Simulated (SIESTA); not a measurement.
**A self-consistent single point of a (001) slab of TiAl (cut from a parent of space group no. 123; 4 atoms in the cell) with SIESTA**

Method: GGA PBE, numerical atomic orbitals DZP, PseudoDojo PBE standard norm-conserving potentials (rewritten from UPF to PSML) (SIESTA).

The input file:

```
# files in the folder: Ti.psml Al.psml (PseudoDojo PBE standard)
SystemName  AlTi
SystemLabel AlTi

NumberOfAtoms                4
NumberOfSpecies              2
%block ChemicalSpeciesLabel
  1 22 Ti
  2 13 Al
%endblock ChemicalSpeciesLabel
LatticeConstant              1.0 Bohr
%block LatticeVectors
     5.406623606    0.000000000    0.000000000
     0.000000000    5.406623606    0.000000000
     0.000000000    0.000000000   37.982739215
%endblock LatticeVectors
AtomicCoordinatesFormat      Ang
%block AtomicCoordinatesAndAtomicSpecies
     1.430531000    1.430531000    7.000007294  1
     1.430531000    1.430531000   11.066397569  1
     0.000000000    0.000000000    9.033202431  2
     0.000000000    0.000000000   13.099592706  2
%endblock AtomicCoordinatesAndAtomicSpecies

XC.functional                GGA
XC.authors                   PBE
PAO.BasisSize                DZP
PAO.EnergyShift              0.01 Ry
MeshCutoff                   400 Ry
%block kgrid.MonkhorstPack
    8   0   0  0.0
    0   8   0  0.0
    0   0   1  0.0
%endblock kgrid.MonkhorstPack
OccupationFunction           FD
ElectronicTemperature        50.0 meV

MaxSCFIterations             150
SCF.Mixer.Method             Pulay
SCF.Mixer.Weight             0.25
SCF.Mixer.History            6
SCF.DM.Tolerance             1.0E-04
Diag.ParallelOverK           true
WriteForces                  true
Charge.Mulliken              end
```

Output, abridged:

```
reinit: Reading from file input.fdf

reinit: System Name: AlTi
reinit: System Label: AlTi

coor:   Atomic-coordinates input format  =     Cartesian coordinates
coor:                                          (in Angstroms)

siesta: Atomic coordinates (Bohr) and species
siesta:      2.70331   2.70331  13.22810  1        1
siesta:      2.70331   2.70331  20.91246  1        2
siesta:      0.00000   0.00000  17.07028  2        3
siesta:      0.00000   0.00000  24.75464  2        4

siesta: System type = slab

initatomlists: Number of atoms, orbitals, and projectors:      4    64    72

siesta: ******************** Simulation parameters ****************************
redata: Spin configuration                          = none
redata: Time-Reversal Symmetry                      = T
redata: Number of Atomic Species                    =        2
redata: Mesh Cutoff                                 =   400.0000 Ry
redata: Net charge of the system                    =     0.0000 |e|
redata: Min. number of SCF Iter                     =        0
redata: Max. number of SCF Iter                     =      150
redata: SCF convergence failure will abort job
redata: SCF mix quantity                            = Hamiltonian
redata: Mix DM or H after convergence               =   F
redata: Recompute H after scf cycle                 =   F
redata: Mix DM in first SCF step                    =   T
redata: No kicks to SCF
redata: DM Mixing Weight for Kicks                  =     0.5000
redata: Require Harris convergence for SCF          =   F
redata: Harris energy tolerance for SCF             =     0.000100 eV
redata: Require DM convergence for SCF              =   T
redata: DM tolerance for SCF                        =     0.000100
redata: Require EDM convergence for SCF             =   F
redata: EDM tolerance for SCF                       =     0.001000 eV
redata: Require H convergence for SCF               =   T
   [... lines left out ...]
diag: Parallel distribution                         =     1 x     1
diag: Used triangular part                          = Lower
diag: Absolute tolerance                            =  0.100E-15
diag: Orthogonalization factor                      =  0.100E-05
diag: Memory factor                                 =  1.0000

superc: Internal auxiliary supercell:     7 x     7 x     1  =      49
superc: Number of atoms, orbitals, and projectors:    196   3136   3528

                        Single-point calculation

superc: Internal auxiliary supercell:     7 x     7 x     1  =      49
superc: Number of atoms, orbitals, and projectors:    196   3136   3528

outcell: Unit cell vectors (Ang):
        2.861062    0.000000    0.000000
        0.000000    2.861062    0.000000
        0.000000    0.000000   20.099600

outcell: Cell vector modules (Ang)   :    2.861062    2.861062   20.099600
outcell: Cell angles (23,13,12) (deg):     90.0000     90.0000     90.0000
outcell: Cell volume (Ang**3)        :    164.5288
new_DM -- step:     1
Initializing Density Matrix...

Attempting to read DM from file... Failed...
DM filled with atomic data:

InitMesh: MESH = 36 x 36 x 250 = 324000
InitMesh: Mesh cutoff (required, used) =   400.000   427.570 Ry

stepf: Fermi-Dirac step function
        iscf     Eharris(eV)        E_KS(eV)     FreeEng(eV)     dDmax    Ef(eV) dHmax(eV)
   scf:    1    -3300.847658    -3340.656874    -3340.691886  1.770605 -4.052674 22.863882
   scf:    2      561.341145    -2113.468404    -2113.486497  1.614100 -5.632586241.874230
   scf:    3    -3374.287478    -3352.887892    -3352.935951  1.592879 -4.024327  6.301392
   scf:    4    -3351.496671    -3353.305372    -3353.346350  0.089806 -4.332216  5.555880
   scf:    5    -3352.953881    -3353.603453    -3353.650726  0.092702 -4.191894  4.961202
   scf:    6    -3353.729809    -3354.039877    -3354.088491  0.033799 -4.234253  1.491687
   [... 5 lines left out ...]
   scf:   12    -3354.102572    -3354.102578    -3354.152146  0.000828 -4.317755  0.014564
   scf:   13    -3354.102583    -3354.102583    -3354.152150  0.000347 -4.320619  0.002406
   scf:   14    -3354.102589    -3354.102586    -3354.152150  0.000166 -4.320520  0.001226
   scf:   15    -3354.102585    -3354.102585    -3354.152150  0.000031 -4.320618  0.001729
   scf:   16    -3354.102587    -3354.102586    -3354.152150  0.000026 -4.320683  0.000192
SCF Convergence by DM+H criterion
max |DM_out - DM_in|         :     0.0000260971
max |H_out - H_in|      (eV) :     0.0001915339
SCF cycle converged after 16 iterations

Using DM_out to compute the final energy and forces

siesta: E_KS(eV) =            -3354.1026

siesta: E_KS - E_eggbox =     -3354.1026

siesta: Atomic forces (eV/Ang):
     1    0.000000    0.000000    0.554550
     2   -0.000000   -0.000000    0.342571
     3    0.000000    0.000000   -0.441100
     4    0.000000    0.000000   -0.455026
   Tot    0.000000    0.000000    0.000996
   Max    0.554550
   Res    0.262440    sqrt( Sum f_i^2 / 3N )
   Max    0.554550    constrained

Stress tensor Voigt[x,y,z,yz,xz,xy] (kbar):       36.30       36.30       22.21        0.00        0.00       -0.00
(Free)E + p*V (eV/cell)    -3357.3976
Target enthalpy (eV/cell)    -3354.1522

siesta: Program's energy decomposition (eV):
siesta: Ebs     =      -790.265931
siesta: Eions   =      5106.260879
siesta: Ena     =       862.142752
siesta: Ekin    =      1328.709157
siesta: Enl     =        44.847916
siesta: Eso     =         0.000000
siesta: Edftu   =         0.000000
siesta: DEna    =        46.600362
siesta: DUscf   =         1.310953
siesta: DUext   =         0.000000
siesta: Ex      =      -490.682069
siesta: Ec      =       -40.770778
siesta: Exc     =      -531.452847
siesta: Eharris =     -3354.102587
siesta: Etot    =     -3354.102586
siesta: FreeEng =     -3354.152150

siesta: Atomic forces (eV/Ang):
siesta:      1    0.000000    0.000000    0.554550
siesta:      2   -0.000000   -0.000000    0.342571
siesta:      3    0.000000    0.000000   -0.441100
siesta:      4    0.000000    0.000000   -0.455026
siesta: ----------------------------------------
siesta:    Tot    0.000000    0.000000    0.000996

siesta: Stress tensor (static) (eV/Ang**3):
siesta:     0.022658   -0.000000    0.000000
siesta:    -0.000000    0.022658    0.000000
siesta:     0.000000    0.000000    0.013861

siesta: Cell volume =        164.528809 Ang**3

siesta: Pressure (static):
siesta:                Solid            Molecule  Units
   [... lines left out ...]
siesta:         -31.60405612        -24.19567842  kBar
   [... lines left out ...]

Species: Ti
Atom  Qatom  Qorb
               3s      4s      4s      3py     3pz     3px     4py     4pz
               4px     3dxy    3dyz    3dz2    3dxz    3dx2-y2 3dxy    3dyz
               3dz2    3dxz    3dx2-y2
   1 11.757   1.930   0.453   0.087   1.987   1.996   1.987   0.264   0.274
              0.264   0.522   0.557   0.339   0.557   0.762  -0.066  -0.045

             -0.005  -0.045  -0.061
   2 11.628   1.920   0.014   0.263   1.985   1.989   1.985   0.299   0.273
              0.299   0.397   0.564   0.433   0.564   0.905  -0.052  -0.054

             -0.028  -0.054  -0.075

Species: Al
Atom  Qatom  Qorb
               3s      3s      3py     3pz     3px     3py     3pz     3px
               3Pdxy   3Pdyz   3Pdz2   3Pdxz   3Pdx2-y2
   3  3.438   0.975   0.134   0.189   0.460   0.189   0.292   0.257   0.292
              0.094   0.091   0.178   0.091   0.197
   4  3.178   0.887   0.206   0.268   0.494   0.268   0.260   0.100   0.260
              0.074   0.058   0.076   0.058   0.168

mulliken: Qtot =       30.000

Mulliken Atomic Populations:
Atom #   charge [q] valence [e]  Species
     1     0.242788   11.757212  Ti
     2     0.372344   11.627656  Ti
     3    -0.437507    3.437507  Al
     4    -0.177625    3.177625  Al
 Total     0.000000

siesta: Electric dipole (a.u.)  =   -0.000000   -0.000000   -0.068797
siesta: Electric dipole (Debye) =   -0.000000   -0.000000   -0.174865
```

The run converged in 16 iterations.

The starting cell comes from a database of computed structures (which also holds hypothetical and non-ambient phases and stackings), without a prior relaxation at this level. The slab is cut from that crystal, and its faces are unrelaxed. Its lattice was rescaled in the plane by a random factor within 2.5 % of one. Spin polarisation is off. Values carry the incompleteness of an atom-centred basis.

Cost on one core of a shared machine: roughly 70 s.
